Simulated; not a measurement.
The parent structure is CdI$_{2}$ in the CdI2 type structure (space group P-3m1, No. 164; layered, stacked along the Cartesian z axis).

```
CELL_PARAMETERS angstrom
      4.15270     0.00000     0.00000
     -2.07635     3.59635     0.00000
      0.00000     0.00000     6.55084
ATOMIC_POSITIONS crystal
  Cd 0.00000 0.00000 0.00000
  I  0.66667 0.33333 0.26119
  I  0.33333 0.66667 0.73881
```

Cartesian axes are those of the cell as printed.

All numbers come from an electronic-structure code, PBEsol-D3(BJ), PAW, cutoff 420 eV, no SOC.

Perturbation: every lattice vector is stretched by 3.00 %, atoms relaxed at fixed cell.

Question: Predict the stress tensor and what it implies for the stiffness.

Answer: Stress of the strained cell less that of the base (GPa, compression positive):
```
  -1.94    0.00    0.00
   0.00   -1.94    0.00
   0.00    0.00   -1.17
```

Then B = −ΔP/(ΔV/V₀) with ΔV/V₀ = 0.0927 gives secant stiffness values (nonlinear terms included at this strain): B (at held cell shape, above the free-shape value) ≈ 18 GPa.

As a check, the harmonic strain energy −½ V₀ Δσ:ε is 15 meV/atom; the computed energy rise is 18 meV/atom.

Whether these cells are dynamically stable was not tested.
